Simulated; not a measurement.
Structures of equal composition on the (111) surface of fcc Au: a pseudomorphic layer of Fe in the host's stacking; a pseudomorphic layer of Fe in the other hollow. The slabs share one bottom face, and each structure is named by its start. These are constructed structures in small cells; real faces may alloy, dewet or reconstruct in larger ones, and not all known structures of the face are among them. Slabs of six Au planes (about 12 Å) with the Fe layer on top, Fermi-Dirac smearing of 0.1 eV. Bottom of the slabs: a bare face, its two planes held. Relaxed from the named starts with such symmetry as they have, on meshes of like density; energies extrapolated to zero smearing; no spin-orbit coupling, no U. Spin-polarised runs, if any, are marked in brackets, and their order is one that fits the cell; the others ran without spin.

All values below come from PBE (plane waves to 420 eV, PAW).

**Question.** Order them by energy per 1x1 cell (lowest first) at the level PBE.

**Answer.** a pseudomorphic layer of Fe in the host's stacking (0.000 eV [spin, 3.0 μB a cell]), a pseudomorphic layer of Fe in the other hollow (0.024 eV [spin, 3.1 μB a cell])
